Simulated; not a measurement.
The reference is Ni₃Si in the Cu3Au type structure (space group Pm-3m, No. 221; a = 3.507 Å; not spin-polarised; relaxed with 0.1 eV smearing). Axes: x, y, z lie along the cube axes.

(Cell as relaxed with PBE.)

Levels (PAW): PBE (420 eV, without spin-orbit coupling); PBEsol (420 eV, no spin-orbit coupling).

Each level relaxes its own structure.

```json
[
 {"base": "volume per atom", "PBE": "10.78 Å³", "PBEsol": "10.37 Å³"},
 {"base": "lattice parameter a", "PBE": "3.507 Å", "PBEsol": "3.462 Å"},
 {"base": "band gap", "PBE": "zero", "PBEsol": "zero"}
]
```

The change: the cell is stretched by 1.67 % along z with no lateral relaxation, atoms relaxed at fixed cell.

```tsv
quantity	PBE	PBEsol
shortest interatomic distance	2.480 Å	[?]
energy relative to the base (free energy F)	+2.9 meV/atom	[?]
stress (xx, yy, zz, yz, xz, xy; compression positive)	(-2.5, -2.5, -5.1, 0.0, 0.0, 0.0) GPa	[?]
band gap	zero	[?]
```

Problem. Given the PBE results, estimate those of PBEsol.

Solution. 
- shortest interatomic distance, PBEsol: 2.448 Å
- energy relative to the base (free energy F), PBEsol: +3.2 meV/atom
- stress (xx, yy, zz, yz, xz, xy; compression positive), PBEsol: (-2.8, -2.8, -5.8, 0.0, 0.0, 0.0) GPa
- band gap, PBEsol: zero

PBE's shortest interatomic distance lies 0.032 Å above PBEsol's (1.3 %); the two agree on the band gap. Neither level is exact; PBEsol is the comparison here, not a measurement.

The cells carry an imposed strain or load. Stability against distortions was not tested. Seeded moments were not kept for the base. All final runs are without spin polarisation. A zero or small gap of Ni3Si can be the functional's error rather than a property of the material.
